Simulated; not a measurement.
**A computed series for PbO2: pressure series**

Start from PbO2 in the rutile structure (space group P4_2/mnm, No. 136; a = 4.998 Å, c = 3.412 Å).

Cell and atoms are relaxed at each pressure.

Level of theory: PBEsol, no SOC.

Notes on the quantities. enthalpy: H = E + PV relative to the base's energy.

```
case                   enthalpy     density
----------------  -------------  ----------
base                          –  9.32 g/cm³
pressure −2 GPa   -0.18 eV/atom  9.17 g/cm³
pressure −1 GPa   -0.09 eV/atom  9.25 g/cm³
pressure 0.3 GPa  +0.03 eV/atom  9.34 g/cm³
pressure 0.7 GPa  +0.06 eV/atom  9.37 g/cm³
pressure 1.5 GPa  +0.13 eV/atom  9.43 g/cm³
pressure 3 GPa    +0.26 eV/atom  9.53 g/cm³
pressure 5 GPa    +0.44 eV/atom  9.66 g/cm³
pressure 7.5 GPa  +0.65 eV/atom  9.82 g/cm³
pressure 10 GPa   +0.86 eV/atom  (withheld)
```

Some entries are withheld; estimate them.


- pressure 10 GPa, density: 9.96 g/cm³

Load acts through the strain it causes; cell and atoms are relaxed under it. Whether these cells are dynamically stable was not tested. No other phases were tried under pressure. The final runs are not spin-polarised.
